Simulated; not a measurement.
We look at the energy of one form of ZrPbO3 over another. The value is E(A) − E(B), in meV per atom.

A: ZrPbO3 (Cc), 20 atoms in the cell, strained in plane: a, b and their angle held; this is a structure built by hand that this text hasn't matched to a measured one, k-point mesh 6×6×4 on the run's own vectors.
```
CELL_PARAMETERS angstrom
      6.03049     0.00000    -0.00065
      0.00000     6.03049    -0.00009
     -0.00087    -0.00013     8.13899
ATOMIC_POSITIONS crystal
  Pb 0.56885 0.51397 0.75233
  Pb 0.56900 0.48816 0.25240
  Pb 0.06887 0.01392 0.25235
  Pb 0.06899 0.98817 0.75237
  Zr 0.51872 0.00107 0.50267
  Zr 0.01873 0.50094 0.50271
  Zr 0.01870 0.50106 0.00266
  Zr 0.51871 0.00097 0.00270
  O  0.46121 0.04694 0.75274
  O  0.46103 0.95512 0.25275
  O  0.96119 0.54688 0.25275
  O  0.96103 0.45509 0.75274
  O  0.72951 0.73979 0.97384
  O  0.22992 0.24023 0.03191
  O  0.73003 0.26166 0.03204
  O  0.22958 0.76214 0.97372
  O  0.23006 0.76162 0.53205
  O  0.72956 0.26217 0.47374
  O  0.22949 0.23971 0.47386
  O  0.72998 0.74027 0.53192
```

B: ZrPbO3 (Amm2), 5 atoms in the cell, strained in plane: a, b and their angle held; this too is a structure built by hand and not matched to a measured one, k-point mesh 8×8×8 on the run's own vectors.
```xyz
5
Lattice="4.2642 0.0000 0.0000 0.0000 4.2642 0.0000 0.0000 0.0000 4.0952" Properties=species:S:1:pos:R:3 pbc="T T T"
Pb     0.2785     0.2785     0.0000
Zr     2.1717     2.1717     2.0476
O      1.9252     1.9252     0.0000
O      1.9196     4.1816     2.0476
O      4.1816     1.9196     2.0476
```

Computed with an electronic-structure code (plane waves, PAW), the program's default PAW set, cutoff 420 eV, 500 eV for r2SCAN. The structures are at rest with r2SCAN, within the held lattices; other levels are single points on them. HSE06 runs on coarser k-point meshes, mended by the r2SCAN difference between the two meshes. Neutral cells; Fermi-Dirac smearing of at most 0.05 eV in the solids, energies taken to zero width. The lattices are those relaxed with r2SCAN or held as stated, so at other levels the solids can be strained, which adds to the spread. Larger cells are relaxed on a coarser mesh till forces fall under 0.03 eV/Å, which some starts already meet. A dispersion term (D3(BJ), or D4 for r2SCAN) was computed beside these levels and is taken off wherever the name lacks it. The PAW files were made for PBE and serve at the other functionals too. Space groups of crystals are read within 0.01 Å. No zero-point or thermal terms. The structures are the rest points that the relaxations reached, not proven lowest. Spin-orbit coupling is left out.

Problem. What value does r2SCAN give?

Solution. -6 meV/atom for A less B, so ZrPbO3 (Cc) (A) lies lower.

Problem. What do the other levels give, and how wide is the spread?

Solution. 
```csv
Method,value (meV/atom),less r2SCAN
HSE06,-4,2
```

The levels shown span only 2 meV/atom, too little to tell them apart.

The program is a quantum-chemistry and plane-wave code.
